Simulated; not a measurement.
RhCl₃ (C2/m, No. 12), treated with r²SCAN-D4 (PAW).

Numerical settings: plane-wave cutoff 500 eV, 8×8×8 k mesh, gaussian smearing 0.02 eV, no spin polarisation, scalar-relativistic PAW data made under PBE.

Cell (relaxed at this level):

```xyz
8
Lattice="2.9888 -5.1772 0.0143 2.9888 5.1772 0.0143 -1.9246 0.0000 5.7079" Properties=species:S:1:pos:R:3 pbc="T T T"
Rh     2.9888     3.4521     0.0143
Rh     2.9888    -3.4521     0.0143
Cl     4.0268    -1.8112     1.3281
Cl     0.0262     1.8112     4.4084
Cl     0.0262    -1.8112     4.4084
Cl     4.0268     1.8112     1.3281
Cl     3.1673     0.0000     4.4134
Cl     0.8858     0.0000     1.3230
```

Question: Give the computed band gap.

Answer: 
- band gap = 1.81 eV (on the SCF k mesh)

Spin–orbit coupling is not included.

The computed numbers hold no vibrational or temperature effects.

The program is a quantum-chemistry and plane-wave code.
